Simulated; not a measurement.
Cell and atoms of liquid or glassy (it is in mid-quench) Si24O47F2: The frame is taken from the quench, at a set temperature of 2320 K (mean kinetic temperature of the ramp that ends there 2208 K), run with the CHGNet potential and a short-range wall. O and F atoms were pushed apart under 1.9 Å during the dynamics, to hinder bonds among them. The volume is set by the preparation, not predicted. It is a model cell: composition and starting density were chosen by hand, and all elements were melted together. The stretch lasted under a few ps.

```xyz
73
Lattice="10.3494 0.0000 0.0000 0.0000 10.3494 0.0000 0.0000 0.0000 10.3494" Properties=species:S:1:pos:R:3 pbc="T T T"
Si     1.0765     7.1814     7.1747
Si     5.4514     1.7757     3.0319
Si     8.7259     5.1911     1.2733
Si     0.4407     0.6624     2.3321
Si     6.2751     1.0847     5.1870
Si     8.9102     8.4489     5.6516
Si     8.5737     2.8808     9.4255
Si     4.8959     4.0794     5.3327
Si     7.7511     5.1988     7.4898
Si     1.2076     5.3323     2.4807
Si     1.8261     4.3640     5.3366
Si     5.9703     4.6442     2.4446
Si     9.5824     7.0044     9.2690
Si     9.0254     1.4210     4.9859
Si     9.0266     9.2644     0.7198
Si     0.0951     3.2803     7.3229
Si     6.3710     9.2248     6.9877
Si     3.5886     7.8324     8.0828
Si     3.2540     4.2934     0.4770
Si     0.0327     8.2397     3.0394
Si     4.2602     9.3335     0.0795
Si     3.0783     1.4465     1.3218
Si     4.5459     5.0937     8.0596
Si     6.9995     0.0567     9.5115
O      1.4173     3.3155     6.3825
O      7.1260     5.6318     1.9511
O      1.8365     4.8369     1.1313
O      9.9103     1.9674     6.3880
O      9.8558     4.6440     2.5001
O      4.5901     4.7663     1.3913
O      5.6532     5.0063     4.2479
O      3.6731     4.4275     9.2308
O      7.2257     8.3362     5.9121
O      7.4044     1.5698     9.5352
O      4.8119     8.6227     7.3369
O      3.6107     8.2308     9.4760
O      0.9311     9.5400     3.0808
O      0.7081     6.8193     8.6248
O      7.5212     9.4459     0.2973
O      6.2615     0.4433     3.5551
O      8.2899     6.3533     8.7946
O      1.5343     4.5210     3.7302
O      4.9140     3.9185     7.0064
O      8.1282     3.6616     0.3214
O      9.5439     4.7055     7.0442
O      8.9705    10.0752     5.2049
O      6.1778     5.7636     8.3865
O      9.1203     8.5547     1.9824
O      9.9241     8.1132     6.7843
O      6.2553     2.9916     2.3169
O      3.1275     2.6803     0.2828
O      2.2402     8.3118     7.1615
O      7.7069     3.5955     8.1927
O      9.6121     6.0796     0.4879
O      7.4431     9.7632     8.0682
O      3.4188     6.2591     7.6854
O      5.6147    10.2531     6.0867
O      4.1583     1.4395     2.3682
O      9.4297     8.7673     9.5208
O      5.1745     2.2620     4.8371
O      1.1688     7.0951     2.6447
O      1.7078     1.7539     2.1314
O      1.1980     6.0364     5.9718
O      5.2123     0.1586     9.6775
O     10.1561     2.8268     8.8404
O      9.7057     1.3716     3.4759
O      2.9340    10.2530     0.5259
O      9.8339     0.3073     1.0215
O      7.6421     1.9136     5.3720
O      3.2767     3.7744     5.3868
O      9.4276     7.8450     4.2181
F      5.2428     8.9683     1.2766
F      7.4357     5.5541     5.7510
```

The numbers are results of PBE, scalar-relativistic without spin-orbit coupling (plane waves to 420 eV, PAW), not measurements. Sampling: the zone centre alone; Fermi-Dirac width 0.1 eV; no spin polarisation.

Task: What static pressure (without the ions' kinetic part) does the frame have on this sampling and cutoff?

Result: 0.97 GPa

Task: Give the DFT forces beside those of the CHGNet potential, and the mean absolute difference of the components.

Result: 
| atom | Fx | Fy | Fz | Fx CHGNet | Fy CHGNet | Fz CHGNet |
|---|---|---|---|---|---|---|
| Si1 | -1.43 | 1.20 | -5.92 | -1.21 | 1.61 | -5.85 |
| Si2 | 4.67 | 0.44 | 2.40 | 4.50 | 0.21 | 2.47 |
| Si3 | -3.22 | -7.17 | 4.26 | -3.61 | -7.68 | 4.45 |
| Si4 | -1.48 | 0.41 | 2.34 | -1.22 | 0.41 | 2.29 |
| Si5 | 0.15 | -2.74 | -0.95 | -0.11 | -2.68 | -0.64 |
| Si6 | -1.78 | 3.20 | -2.38 | -1.81 | 3.48 | -2.39 |
| Si7 | -2.73 | -1.25 | -4.33 | -2.80 | -1.56 | -3.98 |
| Si8 | -1.91 | -2.80 | 1.43 | -2.12 | -2.99 | 1.90 |
| Si9 | 1.25 | -1.31 | 2.14 | 0.93 | -0.94 | 1.87 |
| Si10 | -6.63 | 3.48 | -0.64 | -6.22 | 3.32 | -0.71 |
| Si11 | -1.51 | 5.92 | -0.59 | -1.11 | 5.57 | -0.90 |
| Si12 | -2.29 | -0.39 | -0.17 | -2.66 | -0.74 | -0.28 |
| Si13 | 1.51 | 3.08 | 2.86 | 1.48 | 3.36 | 2.97 |
| Si14 | 8.00 | -4.70 | 2.07 | 7.67 | -4.88 | 1.97 |
| Si15 | 0.80 | 3.84 | -7.89 | 0.46 | 3.93 | -7.92 |
| Si16 | -4.90 | 0.35 | -3.57 | -3.88 | -0.23 | -3.73 |
| Si17 | -1.11 | -3.84 | 0.40 | -1.27 | -3.30 | 0.14 |
| Si18 | -0.25 | -0.41 | -11.41 | -0.34 | -0.50 | -11.15 |
| Si19 | 1.93 | -0.69 | -0.88 | 1.89 | -0.74 | -0.93 |
| Si20 | -0.28 | -1.80 | -0.83 | -0.35 | -1.52 | -0.79 |
| Si21 | 0.53 | 4.38 | 0.12 | 0.11 | 4.55 | -0.37 |
| Si22 | -4.87 | -1.89 | -5.28 | -4.57 | -1.83 | -5.21 |
| Si23 | 3.58 | 1.81 | 1.52 | 2.90 | 1.50 | 1.32 |
| Si24 | -3.31 | 0.66 | -0.57 | -3.40 | 0.52 | -0.23 |
| O25 | -1.13 | -0.82 | 3.22 | -1.90 | -0.59 | 3.62 |
| O26 | 2.18 | -0.65 | -0.61 | 2.47 | -0.42 | -0.75 |
| O27 | 2.45 | -0.09 | -2.07 | 2.38 | -0.07 | -2.04 |
| O28 | -1.70 | -0.51 | -1.84 | -1.82 | -0.63 | -1.77 |
| O29 | -0.60 | 2.01 | -2.12 | -0.85 | 2.18 | -2.20 |
| O30 | 0.30 | 0.15 | 1.45 | 0.35 | 0.19 | 1.45 |
| O31 | -0.66 | -1.20 | -2.69 | -0.62 | -1.16 | -2.53 |
| O32 | -0.34 | 0.68 | 1.79 | -0.10 | 0.92 | 1.59 |
| O33 | 1.67 | -0.98 | 0.49 | 1.84 | -1.26 | 0.49 |
| O34 | 2.76 | 1.62 | 0.34 | 3.03 | 1.67 | 0.14 |
| O35 | 1.79 | -1.32 | 1.01 | 1.99 | -1.56 | 1.27 |
| O36 | -0.06 | 0.95 | 8.92 | -0.11 | 0.95 | 8.59 |
| O37 | 0.60 | 3.40 | -0.92 | 0.61 | 3.49 | -0.96 |
| O38 | -0.55 | -1.77 | 3.67 | -0.77 | -1.95 | 3.73 |
| O39 | -2.35 | 0.66 | 1.43 | -2.44 | 0.68 | 1.46 |
| O40 | -0.31 | 1.96 | 1.02 | -0.28 | 2.23 | 1.16 |
| O41 | -1.73 | -1.71 | -3.62 | -1.43 | -1.77 | -3.47 |
| O42 | 1.90 | -1.61 | 3.83 | 1.92 | -1.41 | 4.24 |
| O43 | 1.45 | 0.35 | -2.28 | 1.81 | 0.64 | -2.17 |
| O44 | 1.58 | 4.33 | 5.07 | 1.72 | 4.81 | 5.38 |
| O45 | 0.09 | -0.43 | 0.31 | -0.44 | -0.17 | 0.55 |
| O46 | -0.35 | 0.89 | 0.70 | -0.20 | 0.92 | 0.94 |
| O47 | -3.19 | -1.61 | -2.32 | -3.01 | -1.61 | -2.26 |
| O48 | 1.47 | -5.42 | 6.28 | 1.38 | -5.49 | 6.15 |
| O49 | 2.34 | -1.92 | 1.66 | 2.29 | -1.98 | 1.72 |
| O50 | -0.22 | 0.69 | 1.14 | -0.09 | 0.96 | 1.13 |
| O51 | 0.33 | -0.84 | 1.05 | 0.29 | -1.03 | 1.16 |
| O52 | 0.76 | 0.01 | 1.14 | 0.48 | 0.14 | 1.08 |
| O53 | -0.50 | 1.41 | -1.00 | -0.24 | 1.48 | -1.43 |
| O54 | 3.08 | 5.49 | -4.87 | 3.30 | 5.68 | -5.32 |
| O55 | -1.31 | -0.04 | -0.06 | -1.44 | -0.06 | -0.20 |
| O56 | 1.71 | -0.66 | -0.10 | 1.97 | -0.66 | -0.02 |
| O57 | 0.29 | 5.33 | -2.40 | 0.53 | 5.57 | -2.45 |
| O58 | 0.05 | -0.93 | 1.46 | -0.03 | -0.99 | 1.37 |
| O59 | 2.05 | -3.98 | 1.25 | 2.37 | -4.30 | 1.24 |
| O60 | -0.47 | 2.12 | -1.39 | -0.25 | 1.86 | -1.54 |
| O61 | -0.26 | -2.88 | -0.41 | -0.34 | -3.04 | -0.39 |
| O62 | -2.37 | -2.05 | 0.50 | -2.64 | -2.14 | 0.64 |
| O63 | 1.83 | -1.77 | -0.57 | 1.75 | -2.24 | -0.68 |
| O64 | 1.86 | -1.65 | -0.25 | 1.99 | -1.74 | -0.46 |
| O65 | -0.11 | -0.73 | 2.20 | -0.31 | -0.77 | 2.15 |
| O66 | 0.64 | 0.83 | -0.47 | 0.78 | 0.98 | -0.66 |
| O67 | 1.00 | 1.41 | 1.44 | 0.98 | 1.41 | 1.56 |
| O68 | 1.55 | 1.57 | 0.33 | 1.62 | 1.57 | 0.26 |
| O69 | -4.85 | 1.95 | 0.56 | -4.99 | 1.81 | 0.58 |
| O70 | 3.86 | 1.45 | -2.64 | 3.88 | 1.76 | -3.04 |
| O71 | -0.59 | -1.56 | 2.05 | -0.64 | -1.73 | 2.03 |
| F72 | -1.19 | -1.24 | 0.36 | -0.65 | -1.36 | 0.90 |
| F73 | 0.50 | -0.66 | 3.85 | 0.64 | -0.67 | 3.48 |
(forces in eV/Å)
Mean absolute difference 0.186 eV/Å against an r.m.s. DFT component of 2.60 eV/Å.
